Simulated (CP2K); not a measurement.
Several settings converged on the (001) slab of Hf (cut from a parent of space group no. 194; 2 atoms in the cell)

```
Hf
1.0
    3.20595     0.00000     0.00000
   -1.60298     2.77643     0.00000
    0.00000     0.00000    16.53760
Hf
2
Direct
  0.66667   0.33333   0.42328
  0.33333   0.66667   0.57672
```

Base method: PBE, GPW, DZVP-MOLOPT-SR-GTH basis, GTH-PBE potentials (GTH_POTENTIALS) run with CP2K.

Base settings: CUTOFF = 500 Ry; REL_CUTOFF = 40 Ry; SMEAR/METHOD = FERMI_DIRAC; ELECTRONIC_TEMPERATURE = 1160.45 K; KPOINTS/SCHEME = MONKHORST-PACK 6 6 1; GAMMA_CENTERED = T; XC_FUNCTIONAL = PBE; Hf/BASIS_SET = DZVP-MOLOPT-SR-GTH-q12; Hf/POTENTIAL = GTH-PBE-q12; METHOD = GPW.

Core times come from one kind of shared machine, to one figure; runs under 30 s give none.

**The vacuum**

The mesh stays at the base's, so the ladder's end is converged at best in this setting alone.

Only quantities that move along the ladder and can be compared are tabulated; forces are left out, as grid noise moves with the cell.

```csv
vacuum between outermost atoms (Å),free energy less the last step's (meV/atom),core time / last (rough)
3.0,-1004.12,0.4
4.0,-441.43,–
5.0,-120.81,0.4
6.0,-19.50,–
7.0,-1.80,–
8.0,-0.17,0.4
10.0,0.29,–
12.0,0.05,0.4
14.0,0.07,0.5
17.0,0.02,0.5
20.0,0.26,0.6
25.0,0.04,0.5
30.0,0.00,1
```

Smallest vacuum between outermost atoms (Å) that holds the free energy within 0.5 meV/atom of the last step, with all finer ones: 8.0, at about 0.4 of the last step's time; the step before is off by 1.8 meV/atom.

**The k-point mesh**

Moved along: GAMMA_CENTERED.

Only quantities that move along the ladder and can be compared are tabulated.

| KPOINTS/SCHEME | free energy less the last step's (meV/atom) | largest difference of a force vector from the last step's (eV/Å) |
|---|---|---|
| MONKHORST-PACK 2 2 1 | -564.73 | 2.697 |
| MONKHORST-PACK 3 3 1 | 150.88 | 0.095 |
| MONKHORST-PACK 4 4 1 | -35.54 | 0.234 |
| MONKHORST-PACK 5 5 1 | -28.66 | 0.193 |
| MONKHORST-PACK 6 6 1 | 20.19 | 0.037 |
| MONKHORST-PACK 7 7 1 | 0.20 | 0.067 |
| MONKHORST-PACK 9 9 1 | 3.97 | 0.011 |
| MONKHORST-PACK 10 10 1 | -0.12 | 0.009 |
| MONKHORST-PACK 12 12 1 | 0.68 | 0.003 |
| MONKHORST-PACK 14 14 1 | -0.14 | 0.003 |
| MONKHORST-PACK 16 16 1 | 0.08 | 0.001 |
| MONKHORST-PACK 19 19 1 | 0.04 | 0.000 |
| MONKHORST-PACK 22 22 1 | 0.01 | 0.000 |
| MONKHORST-PACK 26 26 1 | 0.01 | 0.000 |
| MONKHORST-PACK 30 30 1 | 0.00 | 0.000 |

Coarsest KPOINTS/SCHEME that holds the forces within 0.01 eV/Å of the last step, with all finer ones: MONKHORST-PACK 10 10 1; the step before is off by 0.011 eV/Å.

Coarsest KPOINTS/SCHEME that holds the free energy within 1 meV/atom of the last step, with all finer ones: MONKHORST-PACK 10 10 1; the step before is off by 4.0 meV/atom.

**The cutoff of the density grid**

The mesh stays at the base's, so the ladder's end is converged at best in this setting alone.

Only quantities that move along the ladder and can be compared are tabulated.

```tsv
CUTOFF	largest difference of a force vector from the last step's (eV/Å)	core time / last (rough)
250 Ry	0.009	–
300 Ry	0.012	0.4
350 Ry	0.003	–
420 Ry	0.015	–
500 Ry	0.001	0.6
600 Ry	0.027	–
750 Ry	0.004	0.5
1000 Ry	0.000	1
```

Coarsest CUTOFF that holds the forces within 0.02 eV/Å of the last step, with all finer ones: 750 Ry; the step before is off by 0.027 eV/Å.

On the base run: the starting cell has typed, rounded lattice constants, without a prior relaxation at this level. The slab is cut from that crystal, and its faces are unrelaxed. Its lattice was rescaled by up to half a per cent. Values carry the incompleteness of an atom-centred basis. In the base run, forces exceed 1 eV/Å.

Left out of this page: 1 run of the series outside the window shown, repeating another row's setting, or not comparable.
